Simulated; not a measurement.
# fcc Al (1 1 1) on zinc-blende BP (1 1 1) (film strained to the substrate, faces as cut)

A periodic stack without vacuum, fcc Al (1 1 1) on zinc-blende BP (1 1 1) (film strained to the substrate, faces as cut): substrate slab B15P15, film Al16, surface cells [[-1, 2], [-2, 1]] and [[0, -2], [2, -2]], film strained by -2.5 and -2.5 %, faces P/B and Al/Al as cut (like faces can put a slab off its formula).

The start was prepared with a machine-learned potential, and the result is one local minimum, with the in-plane cell held and forces under 0.04 eV/Å; the film can end far from its bulk form.

All values below come from PBE (plane waves to 420 eV, PAW). Spin–orbit coupling is left out; the runs are not spin-polarised; PBE gaps are too small against experiment. Its k-point mesh 6×6×1, Fermi–Dirac width 0.05 eV.

- interface area = 26.9 Å²
- period = 23.47 Å
- gaps between the outermost planes at the two interfaces = 1.05 and 1.59 Å
- Al–B contacts across the interfaces within 1.22 times the sum of covalent radii = 7, mean 2.27 Å
- Al–P contacts across the interfaces within 1.22 times the sum of covalent radii = 5, mean 2.49 Å

```
Al16B15P15
1.0
    5.56696     0.00196    -0.20285
    2.78574     4.82409     0.00672
    2.62573     2.26705    23.44312
B P Al
15 15 16
Direct
  0.81794   0.40607   0.13149
  0.48071   0.06782   0.13199
  0.13418   0.75194   0.13164
  0.14362   0.00859   0.24454
  0.81000   0.67200   0.24469
  0.47564   0.34444   0.24176
  0.47075   0.61160   0.35562
  0.14373   0.27640   0.35561
  0.80585   0.94209   0.35542
  0.80426   0.21694   0.46140
  0.47087   0.87517   0.47093
  0.13660   0.54239   0.47094
  0.99758   0.96542   0.57395
  0.80186   0.33666   0.57515
  0.60636   0.15988   0.57417
  0.89176   0.37731   0.04819
  0.56159   0.03961   0.04907
  0.00774   0.92764   0.05137
  0.14558   0.05809   0.16109
  0.81091   0.72165   0.16121
  0.47590   0.39602   0.15589
  0.47366   0.65924   0.27170
  0.14575   0.32518   0.27171
  0.80768   0.99195   0.27117
  0.80643   0.26272   0.38034
  0.47278   0.92562   0.38508
  0.13891   0.59289   0.38507
  0.12199   0.87497   0.49546
  0.80298   0.51606   0.49702
  0.48451   0.19381   0.49554
  0.28545   0.05154   0.62048
  0.80260   0.94955   0.66027
  0.31788   0.53672   0.62005
  0.80285   0.48310   0.65607
  0.80383   0.65125   0.75959
  0.30523   0.68626   0.72616
  0.80085   0.16535   0.75603
  0.29636   0.19108   0.72696
  0.32171   0.35729   0.83450
  0.79179   0.35762   0.86651
  0.31222   0.87110   0.83242
  0.83358   0.84343   0.85493
  0.08321   0.90917   0.94778
  0.53853   0.94411   0.95023
  0.06229   0.43556   0.94926
  0.54525   0.42824   0.98028
```
